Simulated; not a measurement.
Starting geometry of a relaxation of a model of amorphous Si30O18, as a machine-learned potential (CHGNet) left it. It is a model cell: composition and starting density were chosen by hand, and all elements were melted together. Formal charges leave 84 electrons over.

```xyz
48
Lattice="9.4850 0.0000 0.0000 0.0000 9.4850 0.0000 0.0000 0.0000 9.4850" Properties=species:S:1:pos:R:3 pbc="T T T"
Si     7.4514     6.9386     4.0298
Si     9.2212     0.9097     9.0128
Si     8.3495     6.0347     2.1030
Si     6.5485     5.4202     0.7655
Si     6.2913     9.1495     2.6278
Si     5.2893     3.3431     0.8434
Si     3.3720     0.8962     6.4764
Si     5.6179     4.8836     5.1011
Si     1.3989     8.7410     8.9000
Si     4.9731     2.0176     4.3259
Si     2.0684     2.4142     5.2346
Si     3.2323     0.6835     8.8658
Si     1.8255     8.2784     2.4279
Si     1.3394     3.5109     8.5802
Si     0.3391     4.8249     3.3608
Si     2.3461     7.4308     6.2282
Si     4.6565     4.8207     7.1551
Si     1.5286     6.7164     4.1167
Si     2.9170     2.7618     0.6885
Si     2.4352     4.2670     6.6689
Si     3.7398     5.2089     0.8834
Si     2.1125     3.3160     2.9887
Si     8.0610     4.9314     8.5086
Si     6.2477     3.3619     8.1582
Si     9.0331     2.1445     5.3196
Si     3.2384     5.3839     3.1409
Si     5.1182     8.8131     9.0964
Si     4.9505     6.5029     8.8434
Si     6.4710     1.3100     7.0561
Si     9.0828     0.9075     2.5095
O      0.9912     0.1395     2.8633
O      0.4910     2.0961     8.1491
O      5.0971     1.2007     5.9413
O      3.1614     8.8655     5.8615
O      0.0737     4.5082     9.0473
O      8.6546     1.8970     3.7229
O      5.6433     8.9934     1.1614
O      1.3581     7.7432     7.5229
O      5.9215     3.3396     4.5644
O      7.8313     1.2863     6.1768
O      4.5991     5.5749     4.0178
O      5.8068     1.0230     3.3652
O      6.1064     7.8696     3.6285
O      7.9084     9.2656     2.3745
O      6.9632     5.7915     5.1665
O      6.3102     0.0053     8.0390
O      1.4314     7.8863     0.8602
O      9.1962     1.6261     1.0541
```

These are PBE, scalar-relativistic without spin-orbit coupling (plane waves to 420 eV, PAW) values and carry that method's errors. Sampling: the zone centre alone; Fermi-Dirac width 0.02 eV; no spin polarisation. The cell may change its volume and shape.

Cut-offs for bonds: Si-Si 2.60 Å, Si-O 2.00 Å, O-O 1.58 Å. Two cations that share two anions don't count as bonded, nor two that share one unless they lie closer than Si-Si 2.38 Å.

Task: What does the relaxation do?

Result: The energy falls by 151 meV/atom in 41 steps, and the largest force component goes from 1.28 to 0.017 eV/Å. The calculation finished and met its thresholds. The volume changes by +0.6 %, to 858.8 Å³ (the energy change holds a step of up to some meV/atom where a fresh plane-wave basis is taken at the new cell). Stress components of up to 0.0 GPa stay. Mean coordination at one set of cut-offs (Si counts both its Si and its O neighbours): Si 3.70 to 3.83, O 2.06 to 2.06. A later run seeded with moments lost them.

Task: Which 6 atoms move most, and how (Å, apart from the cell's own change and a common shift)?

Result: 
| atom | dx | dy | dz |
|---|---|---|---|
| Si13 | -1.27 | -0.74 | -0.14 |
| Si29 | 1.14 | 0.20 | 0.83 |
| Si28 | 1.34 | 0.06 | -0.25 |
| Si1 | -0.72 | -0.44 | -1.05 |
| Si25 | -1.06 | 0.65 | -0.46 |
| Si4 | -1.17 | 0.39 | 0.46 |
